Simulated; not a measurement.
This concerns the energy change on adding H to slab B from H2 (gas). Reaction: cell B + 1/2 H2 (gas) → cell A. Negative: the products are lower in energy.

Cell A: a slab of Mg (hcp, P6₃/mmc) cut along (0001), 55 atoms, hexagonal cell of 9.59 Å (79.6 Å²), symmetry Cm within 0.02 Å, 13.8 Å thick under 16 Å of vacuum, in-plane vectors held at the crystal's; planes from bottom to top: Mg9 × 5 | LiMg8 | H; added, foreign or displaced atoms, above the top plane and within the planes: Li bound to 9 Mg at 3.06–3.31 Å, and H in a surface hollow, bound to Li and two Mg; against B it holds H more, on a cell with nine atoms a plane; spin state with PBE: run without spin, k-point mesh 5×5×1.
```xyz
55
Lattice="9.5856 0.0000 0.0000 -4.7928 8.3014 0.0000 0.0000 0.0000 30.0024" Properties=species:S:1:pos:R:3 pbc="T T T"
Mg     0.0016     1.8451     8.0072
Mg     1.5976     0.9195    10.6369
Mg    -0.0045     1.8430    13.2117
Mg     1.5976     0.9146    15.8119
Mg     0.0037     1.8427    18.3769
Li     1.5976     1.0392    21.0618
Mg    -1.5986     4.6112     8.0041
Mg    -0.0024     3.6913    10.6367
Mg    -1.5959     4.6122    13.2078
Mg    -0.0085     3.6942    15.7973
Mg    -1.6007     4.6151    18.3722
Mg     0.0187     3.6633    21.0181
Mg    -3.1952     7.3791     8.0072
Mg    -1.5951     6.4573    10.6351
Mg    -3.1952     7.3790    13.2147
Mg    -1.6045     6.4523    15.7856
Mg    -3.1952     7.3930    18.4259
Mg    -1.5876     6.4495    21.0024
Mg     3.1936     1.8451     8.0072
Mg     4.7958     0.9219    10.6352
Mg     3.1997     1.8430    13.2117
Mg     4.7946     0.9193    15.7856
Mg     3.1915     1.8427    18.3769
Mg     4.8153     0.9060    20.9376
Mg     1.5976     4.6117     8.0048
Mg     3.1976     3.6913    10.6367
Mg     1.5976     4.6139    13.2109
Mg     3.2037     3.6942    15.7973
Mg     1.5976     4.6114    18.3663
Mg     3.1765     3.6633    21.0181
Mg     0.0007     7.3779     8.0057
Mg     1.5976     6.4572    10.6366
Mg     0.0009     7.3784    13.2053
Mg     1.5976     6.4514    15.7841
Mg    -0.0086     7.3752    18.3385
Mg     1.5976     6.4719    20.9584
Mg     6.3904     1.8459     8.0038
Mg     7.9850     0.9219    10.6352
Mg     6.3904     1.8416    13.2037
Mg     7.9862     0.9193    15.7856
Mg     6.3904     1.8502    18.3303
Mg     7.9655     0.9060    20.9376
Mg     4.7938     4.6112     8.0041
Mg     6.3904     3.6849    10.6356
Mg     4.7911     4.6122    13.2078
Mg     6.3904     3.6927    15.7724
Mg     4.7959     4.6151    18.3722
Mg     6.3904     3.6658    21.0017
Mg     3.1945     7.3779     8.0057
Mg     4.7903     6.4573    10.6351
Mg     3.1943     7.3784    13.2053
Mg     4.7997     6.4523    15.7856
Mg     3.2038     7.3752    18.3385
Mg     4.7828     6.4495    21.0024
H      1.5976     2.7690    21.7828
```

Cell B: a slab of Mg (hcp, P6₃/mmc) cut along (0001), 54 atoms, hexagonal cell of 9.59 Å (79.6 Å²), symmetry P3m1 within 0.02 Å, 13.0 Å thick under 16 Å of vacuum, in-plane vectors held at the crystal's; planes from bottom to top: Mg9 × 5 | LiMg8; added, foreign or displaced atoms, within the planes: Li bound to 9 Mg at 3.14–3.19 Å; spin state with PBE: run without spin, k-point mesh 5×5×1.
```
CELL_PARAMETERS angstrom
      9.58558     0.00000     0.00000
     -4.79279     8.30136     0.00000
      0.00000     0.00000    28.99161
ATOMIC_POSITIONS crystal
  Mg 0.11124 0.22210 0.27588
  Mg 0.22222 0.11111 0.36670
  Mg 0.11101 0.22232 0.45560
  Mg 0.22222 0.11111 0.54507
  Mg 0.11137 0.22196 0.63412
  Li 0.22222 0.11111 0.72182
  Mg 0.11078 0.55539 0.27573
  Mg 0.22222 0.44452 0.36664
  Mg 0.11117 0.55559 0.45544
  Mg 0.22219 0.44465 0.54457
  Mg 0.11185 0.55593 0.63325
  Mg 0.22148 0.44376 0.72407
  Mg 0.11124 0.88914 0.27588
  Mg 0.22222 0.77770 0.36664
  Mg 0.11101 0.88870 0.45560
  Mg 0.22219 0.77754 0.54457
  Mg 0.11137 0.88941 0.63412
  Mg 0.22148 0.77772 0.72407
  Mg 0.44419 0.22210 0.27588
  Mg 0.55564 0.11112 0.36664
  Mg 0.44464 0.22232 0.45560
  Mg 0.55580 0.11114 0.54457
  Mg 0.44393 0.22196 0.63412
  Mg 0.55561 0.11185 0.72407
  Mg 0.44466 0.55598 0.27577
  Mg 0.55564 0.44452 0.36664
  Mg 0.44442 0.55550 0.45551
  Mg 0.55580 0.44465 0.54457
  Mg 0.44446 0.55559 0.63330
  Mg 0.55561 0.44376 0.72407
  Mg 0.44466 0.88868 0.27577
  Mg 0.55556 0.77778 0.36675
  Mg 0.44442 0.88892 0.45551
  Mg 0.55556 0.77778 0.54436
  Mg 0.44446 0.88887 0.63330
  Mg 0.55556 0.77778 0.72447
  Mg 0.77794 0.22256 0.27573
  Mg 0.88881 0.11112 0.36664
  Mg 0.77775 0.22216 0.45544
  Mg 0.88868 0.11114 0.54457
  Mg 0.77741 0.22148 0.63325
  Mg 0.88957 0.11185 0.72407
  Mg 0.77794 0.55539 0.27573
  Mg 0.88889 0.44444 0.36672
  Mg 0.77775 0.55559 0.45544
  Mg 0.88889 0.44444 0.54433
  Mg 0.77741 0.55593 0.63325
  Mg 0.88889 0.44444 0.72428
  Mg 0.77735 0.88868 0.27577
  Mg 0.88881 0.77770 0.36664
  Mg 0.77783 0.88892 0.45551
  Mg 0.88868 0.77754 0.54457
  Mg 0.77774 0.88887 0.63330
  Mg 0.88957 0.77772 0.72407
```

Reference: an isolated H2 molecule (singlet) in a box of 11 × 11 × 13 Å.

Plane-wave PAW calculations with the program, its default PAW set, cutoff 420 eV, 500 eV for r2SCAN. The structures are at rest with PBE, within the held lattices; other levels are single points on them. Neutral cells; Fermi-Dirac smearing of at most 0.10 eV in the solids, energies taken to zero width. The lattices are those relaxed with PBE, so at other levels the solids can be strained, which adds to the spread. Larger cells are relaxed from a start prepared with the learned potential CHGNet, on a coarser mesh till forces fall under 0.03 eV/Å, which some starts already meet. A dispersion term (D3(BJ), or D4 for r2SCAN) was computed beside these levels and is taken off wherever the name lacks it. The PAW files were made for PBE and serve at the other functionals too. Space groups of crystals are read within 0.01 Å. Nuclei at rest; no vibrational terms. No structure search was made; lower ones may exist. No correction for cell size. Cell A has symmetry Cm within 0.02 Å and got no random move, so less symmetric positions, which may lie lower, weren't tried. Cell B has symmetry P3m1 within 0.02 Å and got no random move, so less symmetric positions, which may lie lower, weren't tried.

Q: What value does r2SCAN give?

A: -0.20 eV, for cell B + 1/2 H2 (gas) → cell A.

Q: List the value at the remaining levels and say how far they part.

A: 
| Level | value (eV) | less r2SCAN |
|---|---|---|
| PBE | -0.14 | 0.06 |

The levels shown span 0.06 eV, from r2SCAN (-0.20) to PBE (-0.14).
